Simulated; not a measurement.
# K2S, pressure series

Base system: K₂S in the anti-fluorite structure (space group Fm-3m, No. 225).

```
K2S
1.0
    0.00000     3.66799     3.66799
    3.66799     0.00000     3.66799
    3.66799     3.66799     0.00000
K S
2 1
Cartesian
  1.83399   1.83399   1.83399
  5.50198   5.50198   5.50198
  0.00000   0.00000   0.00000
```

Cell and atoms are relaxed at each pressure.

All numbers come from PBEsol, PAW, 420 eV (no spin-orbit coupling).

```json
[
 {"P (GPa)": "-2.00", "V (Å³/atom)": "37.631"},
 {"P (GPa)": "-1.00", "V (Å³/atom)": "34.819"},
 {"P (GPa)": "0.30", "V (Å³/atom)": "32.431"},
 {"P (GPa)": "0.70", "V (Å³/atom)": "31.850"},
 {"P (GPa)": "1.51", "V (Å³/atom)": "30.827"},
 {"P (GPa)": "3.00", "V (Å³/atom)": "29.307"},
 {"P (GPa)": "5.00", "V (Å³/atom)": "27.736"},
 {"P (GPa)": "7.50", "V (Å³/atom)": "26.226"},
 {"P (GPa)": "10.00", "V (Å³/atom)": "25.036"}
]
```

A third-order Birch–Murnaghan fit to these points gives V₀ = 32.92 Å³/atom, B₀ = 20 GPa and B₀′ = 4.4. At pressure 10 GPa the volume is 76.1 % of V₀.

Between the base and pressure 1.5 GPa the gap moves from 2.35 eV to 2.50 eV, a mean slope of 100 meV/GPa.

Load acts through the strain it causes; cell and atoms are relaxed under it. Stability against distortions was not tested. Competing high-pressure phases were not computed.
